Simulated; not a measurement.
A user runs the unnamed code on Pb2Mg2Ba (P4/nmm, 10 atoms in the cell) and asks whether the run is sound. The aim is a self-consistent single point with DFT, PBEsol, plane waves, default PAW files made with PBE.

The input file:

Unnamed-code input:
```yaml
# Ba(MgPb)2
crystal:
  lattice:
    - [4.93100000, 0.00000000, 0.00000000]
    - [0.00000000, 4.93100000, 0.00000000]
    - [0.00000000, 0.00000000, 11.94288200]
  atoms:
    - { symbol: Pb, position: [0.00000000, 0.50000000, 0.86700000] }
    - { symbol: Pb, position: [0.50000000, 0.00000000, 0.13300000] }
    - { symbol: Mg, position: [0.00000000, 0.00000000, 0.00000000] }
    - { symbol: Mg, position: [0.50000000, 0.50000000, 0.00000000] }
    - { symbol: Mg, position: [0.00000000, 0.50000000, 0.63100000] }
    - { symbol: Mg, position: [0.50000000, 0.00000000, 0.36900000] }
    - { symbol: Ba, position: [0.00000000, 0.50000000, 0.25300000] }
    - { symbol: Ba, position: [0.50000000, 0.00000000, 0.74700000] }
    - { symbol: Pb, position: [0.00000000, 0.00000000, 0.50000000] }
    - { symbol: Pb, position: [0.50000000, 0.50000000, 0.50000000] }
basis:
  ecutwfc: 15.4 Ry
kpoints:
  mp_grid: { grid: [5, 5, 2] }
hamiltonian:
  xc: pbesol
  pseudopotentials: { kind: paw }
scf:
  occupations: { method: gaussian, width: 0.0073 Ry }
output:
  forces: true
  eigenvalues: true
  stress: true
```

Log, with long lists cut:

```
WARN basis.ecutwfc = 209.5276740941076 eV is below the records' recommended cutoff, and the density's cutoff is lower with it unless basis.ecutrho_ratio is …
   [... lines left out ...]
Bands: 70, of which v1, the nominal top of the filled ones, is band 58 counted from 1 (57 counted from 0)
Symmetry: 16 space group operations
Space group: P4/nmm (ITA 129), of the structure as read, at distance tolerance 6.6e-5 Å
k-points: 12 of 50
PAW frozen core: Pb, regenerated for the run's functional, and the local potential with it
PAW frozen core: Mg, regenerated for the run's functional, and the local potential with it
PAW frozen core: Ba, regenerated for the run's functional, and the local potential with it
Initial density: superposition of atomic densities (neutral atoms: chi_scale 0, normalization atom), corrected by the library's trained network
Initial wavefunctions: pseudopotential atomic-orbital guess
Eigensolver: davidson
Functional: x = pbesol(κ = 0.804, μ = 0.12345679012345678), c = pbesol(β = 0.046)
SCF iter   1: F=—  HF=-66377.613942 eV  |F-HF|=—  |Δ(HF+E_count)|=         —  Δρ=3.83e-2  dr2=2.24e0  ethr=1.77e-3  ⟨swp⟩=10.3  Hψ=3913  notcnv=0  defer=1
all-band conjugate gradients solve this SCF's bands
preconditioner: auto → Kerker (q_TF=auto, 2.341 Å⁻¹)
SCF iter   2: F=—  HF=-66376.791936 eV  |F-HF|=—  |Δ(HF+E_count)|=   8.22e-1  Δρ=1.83e-2  dr2=5.28e-1  ethr=1.77e-3  ⟨swp⟩=2.0  Hψ=1523  notcnv=0  defer=52
   [... lines left out ...]
SCF iter   7: F=—  HF=-66376.596730 eV  |F-HF|=—  |Δ(HF+E_count)|=   7.85e-4  Δρ=1.60e-5  dr2=9.78e-7  ethr=1.88e-8  ⟨swp⟩=2.0  Hψ=1487  notcnv=0  defer=62
SCF iter   8: F=—  HF=-66376.596730 eV  |F-HF|=—  |Δ(HF+E_count)|=   1.67e-8  Δρ=5.46e-6  dr2=1.95e-7  ethr=8.62e-11  ⟨swp⟩=10.8  Hψ=3847  notcnv=0
SCF iter   9: F=-66376.596730 eV  HF=-66376.596730 eV  |F-HF|=1.70e-8  |Δ(HF+E_count)|=   3.71e-8  Δρ=1.95e-6  dr2=2.55e-8  ethr=8.62e-11  ⟨swp⟩=4.0  Hψ=2427  notcnv=0
SCF 1 converged in 9 iterations: F = -66376.596730 eV  dr2 = 2.55e-8
Free energy (F): -66376.596730 eV
Internal energy: -66376.585038 eV  (E = F + TS)
E sigma→0 (E₀):  -66376.590884 eV
Entropy (-TS):   -0.011692 eV (-1.169 meV/atom)
Fermi energy:    8.863549 eV
--- Forces (eV/Å), atoms counted from 1 ---
  atom   1  Pb     0.00000000     0.00000000    -0.12417652
  atom   2  Pb     0.00000000     0.00000000     0.12417652
  atom   3  Mg     0.00000000     0.00000000    -0.00000000
  atom   4  Mg     0.00000000     0.00000000     0.00000000
  atom   5  Mg     0.00000000     0.00000000     0.27312489
  atom   6  Mg     0.00000000     0.00000000    -0.27312489
  atom   7  Ba    -0.00000000     0.00000000     0.02349769
   [... lines left out ...]
  atom  10  Pb     0.00000000     0.00000000     0.00000000
--- Stress (GPa, compression-positive) ---
        1.406846       0.000000       0.000000
        0.000000       1.406846       0.000000
        0.000000       0.000000       2.038146
  P = ⅓ Tr σ = 1.6173 GPa (16.173 kbar)
  The stress holds the Pulay correction. Without it, at fixed plane waves, as pw.x and ABINIT print it: P = -62.9666 GPa
```

### Question
Is this run sound? If not, what is wrong?

### Answer
The run is not sound. The fault is a basis or grid far too coarse for these potentials. The error of an incomplete plane-wave basis or grid does not cancel at such settings. To fix it, restore the cutoff that the potentials need and check convergence. The run converged in 9 iterations without an error; against the sound input the free energy rises by 2.07 eV/atom, the pressure goes from 1.16 to 1.62 GPa and the largest force moves little (0.268 to 0.273 eV/Å). At a fixed set of plane waves, without the program's Pulay estimate, the pressure is -62.97 GPa against 1.15 GPa.

The sound input it was made from differs as follows (other fixes are possible):
```diff
-basis:
-  ecutwfc: 15.4 Ry
```

With that input, the run converged in 8 iterations: free energy E − TS (on the zero of these files) -66397.3011 eV; Fermi level (on the code's own zero) 8.77 eV; pressure 1.16 GPa; largest force (vector length) 0.268 eV/Å (DFT, PBEsol, plane waves, default PAW files made with PBE).

On the sound input: the starting cell comes from a database of published, mostly measured structures (it also holds non-ambient and calculated ones), without a prior relaxation at this level. Its lattice was rescaled by a random factor within 2.5 % of one. Spin-orbit coupling is off. The unnamed code's pressure includes its estimate of the finite-basis (Pulay) stress.
